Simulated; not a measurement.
## Effect of uniaxial strain ε_yy = −1.83 % on Mg2Sn

The reference is Mg2Sn (space group Fm-3m, No. 225; a = 6.747 Å; relaxed with 0.1 eV smearing). Axes: x, y, z lie along the cube axes.

It is then changed as follows: the cell is compressed by 1.83 % along y with no lateral relaxation, atoms relaxed at fixed cell.

Method: plane-wave PAW DFT at the PBEsol level (unnamed code 420 eV), no spin-orbit coupling. Γ-centred 15×15×15 mesh, Fermi–Dirac width 0.1 eV.

The volume per atom decreases by 0.47 Å³, from 25.60 Å³ to 25.13 Å³ and the space group changes from Fm-3m (No. 225) to I4/mmm (No. 139). The shortest interatomic distance shrinks by 0.018 Å to 2.904 Å and the energy rises by 2.1 meV/atom. The pressure (mean of the normal stresses, compression positive) goes from zero to 0.8 GPa and the band gap stays zero. The stress (xx, yy, zz, yz, xz, xy; compression positive) comes out as (0.5, 1.4, 0.5, 0.0, 0.0, 0.0) GPa.

Final structure:

```
CELL_PARAMETERS angstrom
      0.00000     3.31181     3.37355
      3.37355     0.00000     3.37355
      3.37355     3.31181     0.00000
ATOMIC_POSITIONS crystal
  Sn 0.00000 0.00000 0.00000
  Mg 0.25000 0.25000 0.25000
  Mg 0.75000 0.75000 0.75000
```

Cost of the whole job for the changed cell (relaxation, final SCF and bands): around 30 core-seconds (rough).

No phonon test of stability was made.
